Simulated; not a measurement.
The parent structure is SrTe in the rock salt structure (space group Fm-3m, No. 225; a = 6.7190 Å). Axes: x, y, z lie along the cube axes.

Level of theory: PBE, PAW, 420 eV (scalar-relativistic without spin-orbit coupling).

The change: the cell is compressed by 3.00 % along z with no lateral relaxation, atoms relaxed at fixed cell.

Task: Predict the stress tensor and what it implies for the stiffness.

Result: Stress of the strained cell less that of the base (GPa, compression positive):
```
   0.34    0.00    0.00
   0.00    0.34    0.00
   0.00    0.00    2.74
```

Then −Δσ_ii/ε with ε = -0.0300 gives secant stiffness values (nonlinear terms included at this strain): C33 ≈ 91 GPa, C13 ≈ 11 GPa and C23 ≈ 11 GPa.

As a check, the harmonic strain energy −½ V₀ Δσ:ε is 9.7 meV/atom; the computed energy rise is 9.0 meV/atom.

Whether these cells are dynamically stable was not tested.
